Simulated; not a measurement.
The parent structure is Pd in the fcc (Cu type) structure (space group Fm-3m, No. 225; relaxed with 0.1 eV smearing).

```
CELL_PARAMETERS angstrom
      0.00000     1.97275     1.97275
      1.97275     0.00000     1.97275
      1.97275     1.97275     0.00000
ATOMIC_POSITIONS crystal
  Pd 0.00000 0.00000 0.00000
```

Cartesian axes are those of the cell as printed.

Calculations: PBE (PAW; 420 eV plane waves; spin-orbit coupling left out).

For the base:

```
Property                        Result
-----------------------------  -------
Shortest interatomic distance  2.790 Å
```

One thing is altered: tensile biaxial strain of 0.83 % in the plane normal to [111], as in epitaxy on a mismatched substrate; the out-of-plane cell vector and the atoms relax.

Task: Predict the new in-plane stress, shortest interatomic distance and out-of-plane strain.

Result: The mean in-plane stress (compression positive) amounts to -2.2 GPa; the shortest interatomic distance drops by 0.006 Å to 2.784 Å; the out-of-plane strain comes out as -0.74 %.

Stability against distortions was not tested. All final runs are without spin polarisation.
